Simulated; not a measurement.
Structure of amorphous Si$_{24}$O$_{48}$H$_{2}$ (periodic cell): The frame is taken from the quench, at a set temperature of 300 K (mean kinetic temperature of the stretch 356 K), run with the CHGNet potential and a short-range wall. O atoms were pushed apart under 1.9 Å during the dynamics, to hinder bonds among them. The volume is set by the preparation, not predicted. It is a model cell: composition and starting density were chosen by hand, and all elements were melted together. Formal charges leave 2 electrons over. The stretch lasted under a few ps.

```
CELL_PARAMETERS angstrom
     10.34794     0.00000     0.00000
      0.00000    10.34794     0.00000
      0.00000     0.00000    10.34794
ATOMIC_POSITIONS crystal
  Si 0.91546 0.06722 0.24542
  Si 0.68562 0.09780 0.81187
  Si 0.63720 0.96937 0.33466
  Si 0.07872 0.40293 0.60016
  Si 0.35913 0.41390 0.71638
  Si 0.57973 0.75431 0.95895
  Si 0.45256 0.03028 0.96622
  Si 0.30350 0.55998 0.25503
  Si 0.95724 0.00333 0.95478
  Si 0.25973 0.42902 0.99480
  Si 0.30046 0.27841 0.25413
  Si 0.12091 0.13669 0.45507
  Si 0.55465 0.90077 0.60822
  Si 0.88206 0.73776 0.97501
  Si 0.23610 0.89263 0.60232
  Si 0.86475 0.62320 0.26306
  Si 0.56769 0.68763 0.24645
  Si 0.54445 0.61684 0.68526
  Si 0.85113 0.35190 0.14961
  Si 0.24500 0.12002 0.99603
  Si 0.59285 0.25126 0.29502
  Si 0.96351 0.46154 0.88483
  Si 0.60778 0.30530 0.60889
  Si 0.10292 0.67124 0.42639
  O  0.39713 0.91168 0.59404
  O  0.23039 0.16951 0.33776
  O  0.25764 0.27912 0.07396
  O  0.57325 0.83765 0.29685
  O  0.09726 0.08811 0.94625
  O  0.61483 0.96489 0.73891
  O  0.83726 0.07139 0.86745
  O  0.79323 0.99473 0.31118
  O  0.60559 0.29342 0.45403
  O  0.11279 0.46241 0.94663
  O  0.48087 0.87596 0.96293
  O  0.58438 0.11734 0.93614
  O  0.73352 0.79922 0.95630
  O  0.90446 0.61119 0.88785
  O  0.25724 0.41694 0.31440
  O  0.45504 0.29866 0.23645
  O  0.34062 0.10274 0.87364
  O  0.97664 0.42444 0.72844
  O  0.58555 0.74547 0.60330
  O  0.35245 0.04083 0.09404
  O  0.40612 0.55390 0.65580
  O  0.90178 0.47844 0.22851
  O  0.17851 0.78230 0.50240
  O  0.55339 0.67665 0.09477
  O  0.45856 0.30438 0.66448
  O  0.69720 0.32048 0.19866
  O  0.08945 0.53757 0.51194
  O  0.93224 0.98891 0.11054
  O  0.01859 0.05499 0.37282
  O  0.05778 0.26849 0.52376
  O  0.87789 0.38026 0.98776
  O  0.89884 0.70531 0.12936
  O  0.97614 0.85061 0.91302
  O  0.21158 0.84166 0.74967
  O  0.63909 0.47079 0.63646
  O  0.55233 0.65046 0.84079
  O  0.31346 0.52879 0.10082
  O  0.19129 0.65054 0.29699
  O  0.21639 0.38154 0.66224
  O  0.56547 0.09445 0.28495
  O  0.93127 0.22319 0.20290
  O  0.17876 0.03700 0.56559
  O  0.62831 0.97055 0.49042
  O  0.70678 0.61742 0.29238
  O  0.43820 0.62395 0.31738
  O  0.69268 0.21432 0.70149
  O  0.35185 0.43322 0.87200
  O  0.95384 0.69858 0.37706
  H  0.72863 0.48912 0.66110
  H  0.12310 0.82355 0.78226
```

The numbers are results of PBE, scalar-relativistic without spin-orbit coupling (plane waves to 420 eV, PAW), not measurements. Sampling: the zone centre alone; Fermi-Dirac width 0.02 eV; no spin polarisation.

### Question
What static pressure (without the ions' kinetic part) does the frame have on this sampling and cutoff?

### Answer
-1.66 GPa

### Question
Give the DFT forces beside those of the CHGNet potential, and the mean absolute difference of the components.

### Answer

```tsv
atom	Fx	Fy	Fz	Fx CHGNet	Fy CHGNet	Fz CHGNet
Si1	0.97	0.44	1.37	0.94	0.37	1.59
Si2	0.10	-1.95	0.11	0.07	-2.34	0.15
Si3	2.32	0.52	1.66	2.33	0.38	1.57
Si4	-0.83	1.70	0.39	-0.78	2.00	0.12
Si5	-1.11	0.12	-0.70	-1.20	0.17	-0.68
Si6	0.85	-0.38	0.00	0.88	-0.28	0.36
Si7	0.75	-0.19	-0.26	0.46	-0.35	-0.23
Si8	1.69	-1.53	0.44	1.66	-1.04	0.70
Si9	0.16	1.07	-0.14	0.07	0.67	-0.05
Si10	-1.73	0.25	-0.05	-1.62	0.44	0.01
Si11	0.34	0.73	-0.40	0.38	0.86	0.01
Si12	0.60	0.05	0.26	0.42	-0.33	0.48
Si13	-0.81	0.45	-0.17	-0.99	0.55	-0.32
Si14	-1.23	0.22	0.78	-1.14	0.22	0.82
Si15	1.14	0.28	-0.05	0.94	0.01	0.05
Si16	-0.34	2.53	-0.17	-0.25	2.56	0.18
Si17	0.67	-0.31	2.02	0.57	-0.26	2.06
Si18	0.39	1.11	0.63	0.34	1.43	0.76
Si19	-0.45	-0.89	-0.16	-0.26	-0.78	-0.08
Si20	-1.21	0.03	0.97	-0.69	-0.11	0.55
Si21	-0.47	0.05	0.59	-0.46	-0.12	0.51
Si22	1.47	1.11	-0.40	1.24	1.25	-0.33
Si23	-1.53	0.16	-0.14	-1.65	0.14	-0.31
Si24	-0.63	-1.08	0.02	-0.60	-0.93	0.01
O25	-0.73	-0.17	0.05	-0.48	-0.12	0.02
O26	0.10	-0.18	0.74	0.25	0.02	0.32
O27	-0.27	-0.27	0.25	-0.22	-0.66	0.24
O28	-0.55	-1.54	-1.46	-0.51	-1.60	-1.45
O29	-0.59	-0.29	0.18	-0.20	-0.12	0.59
O30	0.79	1.21	0.73	0.99	1.50	0.86
O31	-0.12	-0.14	0.17	-0.41	-0.04	0.07
O32	-0.91	0.05	-0.50	-0.82	0.11	-0.53
O33	0.46	-0.54	-1.56	0.52	-0.39	-1.09
O34	-0.02	-0.12	0.13	0.10	-0.25	0.21
O35	0.25	-0.11	-0.55	0.32	0.09	-0.69
O36	0.43	-0.14	0.02	0.52	-0.03	-0.21
O37	-0.22	-0.52	-0.03	-0.26	-0.50	-0.16
O38	0.31	-1.05	-0.56	0.36	-1.14	-0.48
O39	0.14	0.38	-0.16	0.10	0.12	-0.45
O40	-0.36	0.02	0.10	-0.52	-0.10	-0.01
O41	0.53	0.01	-1.08	0.47	0.15	-0.87
O42	-0.21	-0.28	-0.26	-0.32	-0.35	-0.10
O43	0.14	-1.50	0.25	0.18	-1.79	0.41
O44	-0.64	0.74	-0.07	-1.01	1.12	-0.12
O45	-0.44	-0.09	-0.21	-0.15	-0.26	-0.21
O46	0.68	-1.77	0.03	0.63	-1.82	-0.05
O47	0.02	1.01	0.57	0.10	1.00	0.58
O48	0.01	-0.12	-1.47	0.00	-0.06	-1.61
O49	0.31	-0.20	0.08	0.55	-0.12	0.07
O50	1.13	0.02	-0.37	1.05	-0.09	-0.24
O51	-0.34	-0.80	0.59	-0.34	-1.05	0.64
O52	0.11	0.21	-0.15	0.15	0.28	-0.34
O53	-1.53	-0.30	-1.75	-1.53	-0.14	-1.79
O54	-0.36	-1.07	-1.04	-0.23	-1.03	-1.10
O55	-1.14	-1.20	1.77	-0.97	-1.18	1.48
O56	-0.14	0.13	-0.22	-0.08	0.10	-0.35
O57	0.23	0.14	-0.02	0.19	0.37	0.02
O58	-0.79	0.10	0.17	-0.69	0.18	0.10
O59	0.61	1.29	0.56	0.31	1.10	0.54
O60	0.19	0.08	-0.23	0.25	-0.12	-0.62
O61	0.12	0.66	-0.05	0.06	0.22	-0.32
O62	-1.80	1.36	0.14	-1.84	1.24	0.07
O63	2.15	-0.10	1.09	2.25	-0.13	1.14
O64	-0.14	1.57	-0.90	-0.09	1.81	-0.82
O65	-0.67	0.02	-0.17	-0.78	0.12	-0.22
O66	-0.20	0.29	-0.33	-0.13	0.47	-0.38
O67	-0.06	0.20	0.88	-0.08	0.19	1.00
O68	-0.16	0.75	-0.01	-0.26	0.70	-0.05
O69	0.28	-0.60	-1.09	0.24	-0.68	-1.09
O70	0.56	-0.40	0.56	0.44	-0.32	0.55
O71	0.97	-0.64	-0.33	0.85	-0.66	-0.18
O72	-0.75	-0.71	-0.70	-0.75	-0.76	-0.84
H73	0.75	-0.12	-0.06	0.45	-0.16	-0.10
H74	0.74	0.24	-0.29	0.69	0.27	-0.38
```
(forces in eV/Å)
Mean absolute difference 0.130 eV/Å against an r.m.s. DFT component of 0.78 eV/Å.
